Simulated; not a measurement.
# Ti3SiC2, pressure series

The parent structure is Ti$_{3}$SiC$_{2}$ (space group P6_3/mmc, No. 194; a = 3.042 Å, c = 17.577 Å).

Cell and atoms are relaxed at each pressure.

All numbers come from PBEsol (plane waves to 420 eV, PAW, no spin-orbit coupling).

```json
[
 {"case": "base", "lattice parameter a": "3.042 Å", "c/a ratio": "5.777"},
 {"case": "pressure −2 GPa", "lattice parameter a": "3.053 Å", "c/a ratio": "5.777"},
 {"case": "pressure −1 GPa", "lattice parameter a": "(withheld)", "c/a ratio": "5.777"},
 {"case": "pressure 0.3 GPa", "lattice parameter a": "3.041 Å", "c/a ratio": "5.778"},
 {"case": "pressure 0.7 GPa", "lattice parameter a": "3.039 Å", "c/a ratio": "5.778"},
 {"case": "pressure 1.5 GPa", "lattice parameter a": "3.035 Å", "c/a ratio": "5.778"},
 {"case": "pressure 3 GPa", "lattice parameter a": "3.027 Å", "c/a ratio": "5.778"},
 {"case": "pressure 5 GPa", "lattice parameter a": "3.018 Å", "c/a ratio": "5.779"},
 {"case": "pressure 7.5 GPa", "lattice parameter a": "3.006 Å", "c/a ratio": "5.780"},
 {"case": "pressure 10 GPa", "lattice parameter a": "2.995 Å", "c/a ratio": "5.781"}
]
```

Problem. Some entries are withheld; estimate them.

Solution. 
- pressure −1 GPa, lattice parameter a: 3.048 Å

Load acts through the strain it causes; cell and atoms are relaxed under it. No phonon test of stability was made. Competing high-pressure phases were not computed. The final runs are not spin-polarised.

The program is a quantum-chemistry and plane-wave code.
